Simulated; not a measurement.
The reference is SnS (space group Cmcm, No. 63; a = 4.055 Å, b = 11.347 Å, c = 4.060 Å; a molecular crystal). Axes: x, y, z lie along a, b, c of the conventional cell.

Method: PBE-D3(BJ), spin-orbit coupling left out, earlier PAW set.

For the base:

| Property | Value |
|---|---|
| Band gap | 0.18 eV |
| Volume per atom | 23.35 Å³ |

One thing is altered: uniaxial stress, 3 GPa compression along x, with the cell and atoms free to relax against it.

Question: What does the calculation give for the energy relative to the base, band gap and volume per atom after the change?

Answer: The energy goes up by 9.3 meV/atom; the band gap goes from 0.18 eV to zero; the volume per atom drops by 0.39 Å³ to 22.96 Å³.

Load acts through the strain it causes; cell and atoms are relaxed under it. Stability under load was not tested beyond the relaxation. All final runs are without spin polarisation. A zero or small gap of SnS can be the functional's error rather than a property of the material.
